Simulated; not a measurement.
AlN: 5 layers

Consider AlN in the zinc blende structure (space group F-43m, No. 216; a = 4.403 Å). Axes: x, y, z lie along the cube axes.

One thing is altered: a free-standing slab of 5 layers (10 atoms, 2 a layer) is cut normal to [110], with 15 Å of vacuum and the in-plane cell held at bulk.

Computed with PBE (plane waves to 420 eV, PAW, spin-orbit coupling left out). Γ-centred 11×8×1 mesh, Fermi–Dirac width 0.05 eV, for the changed cell.

```tsv
quantity	base	changed	shift
layer's space group (with vacuum)	–	Pmm2 (No. 25)	–
shortest interatomic distance	1.907 Å	1.794 Å	-0.113 Å
band gap	3.31 eV	2.28 eV	-1.03 eV
gap character	–	indirect, U → Γ	–
smallest direct gap	3.98 eV	2.68 eV	-1.30 eV
excess energy per area of both faces (slab less bulk energy over the cell's area: twice a surface energy)	–	4.46 J/m²	–
thickness between the outermost nuclei	–	6.20 Å	–
change of the spacing d12 from its bulk value of 1.557 Å	–	-8.6 %	–
change of the spacing d23 from its bulk value of 1.557 Å	–	+1.8 %	–
```

Final structure:

```
CELL_PARAMETERS angstrom
      3.11354     0.00000     0.00000
      0.00000     4.40321     0.00000
      0.00000     0.00000    21.22708
ATOMIC_POSITIONS crystal
  N  0.75000 0.48490 0.35388
  Al 0.25000 0.28702 0.36278
  N  0.25000 0.98982 0.42613
  Al 0.75000 0.74323 0.42455
  N  0.75000 0.49572 0.50000
  Al 0.25000 0.24434 0.50000
  N  0.25000 0.98982 0.57387
  Al 0.75000 0.74323 0.57545
  N  0.75000 0.48490 0.64612
  Al 0.25000 0.28702 0.63722
```

The excess energy carries the mismatch between the slab's and the bulk's meshes. Stability against distortions was not tested. This is not the structure that AlN has at room temperature and ambient pressure. k-point labels follow each cell's own Brillouin zone.

The program is a quantum-chemistry and plane-wave code.
